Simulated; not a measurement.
**GeSiC2 (model structure, started from the AlGaN2 type, P-4m2, No. 115, 4 atoms in the cell)**

Level of theory: dielectric-dependent PBEsol hybrid (plane waves, PAW).

Run with plane-wave cutoff 460 eV, 8×8×6 k mesh (along the axes of the cell as run), Fermi–Dirac smearing 0.01 eV, exact-exchange fraction 0.132 as found, scalar-relativistic PAW data made under PBE.

Cell (relaxed with PBEsol):

```
CELL_PARAMETERS angstrom
      3.15581     0.00000     0.00000
      0.00000     3.15581     0.00000
      0.00000     0.00000     4.45313
ATOMIC_POSITIONS crystal
  Ge 0.50000 0.50000 0.50000
  Si 0.00000 0.00000 0.00000
  C  0.50000 0.00000 0.76364
  C  0.00000 0.50000 0.23636
```

* **band gap**: 2.18 eV (on the SCF k mesh) (indirect)
* **smallest direct gap on the k points sampled**: 2.53 eV

Note: the relaxation could raise the start's symmetry but not lower it, so the cell can be a saddle point; cell and atoms aren't relaxed at this level (largest force component 0.06 eV/Å, pressure -2.1 GPa).

Spin–orbit coupling is not included.

Static lattice: no zero-point or thermal effects.

Computing time: very roughly 4 core-minutes.

A model structure was made by putting elements into a prototype or built by hand; it is no filed structure, need not be a known phase, and can be a saddle point held by its symmetry.
